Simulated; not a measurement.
Given:

End structure of a constructed model of the (0001) surface of hcp Hf, a pseudomorphic layer of V in the host's stacking (bottom of the slab: a bare face, its two planes held):

```
CELL_PARAMETERS angstrom
      3.20485     0.00000     0.00000
     -1.60243     2.77549     0.00000
      0.00000     0.00000    32.00000
ATOMIC_POSITIONS crystal
  Hf 0.66667 0.33333 0.25749
  Hf 0.33333 0.66667 0.33667
  Hf 0.66667 0.33333 0.41700
  Hf 0.33333 0.66667 0.49644
  Hf 0.66667 0.33333 0.57437
  Hf 0.33333 0.66667 0.65694
  V  0.66667 0.33333 0.72099
```

Set-up: 7 atoms, 15.5 Å thick at the start; mesh 13x13x1; 0.1 eV smearing; dipole correction on; 2 atoms held, the rest relaxed; start symmetry kept, larger cells not searched; spin-polarised, ending with about 2.3 μB a cell; orders that need a larger cell were not tried, no spin-orbit, no U. It is one candidate, not shown to be the stable structure of the face.

Question: Predict the work function of the top face from PBE.

Answer: 3.51 eV
